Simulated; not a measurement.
The parent structure is MgO in the rock salt structure (space group Fm-3m, No. 225; a = 4.2544 Å). Axes: x, y, z lie along the cube axes.

Now apply this change: biaxial strain −1.33 %, plane normal [001], relaxed out of plane (Cartesian); in-plane vectors clamped, the third vector and the atoms free.

Levels (PAW, earlier PAW set): PBE (420 eV, spin-orbit coupling left out); r2SCAN (500 eV, no SOC); HSE06 (420 eV, no spin-orbit coupling); PBE+SOC (420 eV, noncollinear with spin-orbit coupling); HSE06+SOC (420 eV, noncollinear with spin-orbit coupling).

One geometry, relaxed with PBE, under each level:

The valence-band top lists the three highest levels at Γ (Kramers pairs under SOC), from the VBM.

```json
[
 {"level": "PBE", "band gap": "4.59 eV", "lowest conduction level above the VBM at special points": "Γ 4.59 eV; N 7.81 eV; X 9.03 eV; M 9.26 eV", "valence-band top at Γ": "0.00, -0.05, -0.05 eV", "hole mass": "0.37 mₑ out of plane, 2.2 mₑ in plane (at Γ)", "pressure": "2.86 GPa"},
 {"level": "r2SCAN", "band gap": "5.48 eV", "lowest conduction level above the VBM at special points": "Γ 5.48 eV; N 8.72 eV; X 9.93 eV; M 10.17 eV", "valence-band top at Γ": "–", "hole mass": "0.40 mₑ out of plane, 2.1 mₑ in plane (at Γ)", "pressure": "-2.37 GPa"},
 {"level": "HSE06", "band gap": "6.31 eV", "lowest conduction level above the VBM at special points": "Γ 6.31 eV; N 9.57 eV; X 10.73 eV", "valence-band top at Γ": "–", "hole mass": "–", "pressure": "–"},
 {"level": "PBE+SOC", "band gap": "4.59 eV", "lowest conduction level above the VBM at special points": "Γ 4.59 eV; N 7.80 eV; X 9.03 eV; M 9.26 eV", "valence-band top at Γ": "0.00, -0.04, -0.07 eV", "hole mass": "0.40 mₑ out of plane, 1.9 mₑ in plane (at Γ)", "pressure": "2.86 GPa"},
 {"level": "HSE06+SOC", "band gap": "6.30 eV", "lowest conduction level above the VBM at special points": "Γ 6.30 eV; N 9.56 eV; X 10.73 eV", "valence-band top at Γ": "0.00, -0.05, -0.09 eV", "hole mass": "–", "pressure": "–"}
]
```

Single points use the geometry relaxed with PBE. Their cutoffs differ, which shifts pressures a little. Differences between runs with and without spin-orbit coupling are approximate. Masses are band curvatures over ±0.01 Å⁻¹ around the edge. Stability against distortions was not tested. Labels are those of the standard path for the cell's own space group.
